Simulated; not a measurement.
# Computed paths: In vacancy in chalcopyrite CuInS2, charge state -3

Defect migration in chalcopyrite CuInS2: In vacancy, charge state -3. Level of theory: PBE, PAW (plane waves to 420 eV).

Settings: 64 host sites, the relaxed PBE lattice, one k-point at (0.250, 0.250, 0.250), smearing 0.05 eV, spin-restricted, no image-charge correction. No zero-point or tunnelling terms. PBE gaps are too small, and in this host the defect's levels may merge with the bands. The charge state is imposed; whether it is stable for some Fermi level was not computed. Forms of the defect that were not tried may lie lower.

Barriers: single points on a 2×2×2 k-point mesh shifted by half a step at the bands' geometries.

| Route | Start site over the lowest site run (eV) | Hop (Å) | Forward barrier (eV) | Backward barrier (eV) | Neighbours at the start | Neighbours at the saddle | Saddle order | Forward, on the band's own sampling (eV) |
|---|---|---|---|---|---|---|---|---|
| a nearby In atom hops onto the vacant site | 0.00 | 3.58 | 0.64 | 0.64 | S at 2.41, 3 S at 2.57 Å | Cu at 2.96, Cu at 2.98; S at 2.41, 2 S at 2.64, S at 3.07, S at 3.13 Å | inconclusive | 0.67 |

Paths come from climbing-image nudged elastic band runs.  

The whole set of runs took roughly 2.1 core-hours.
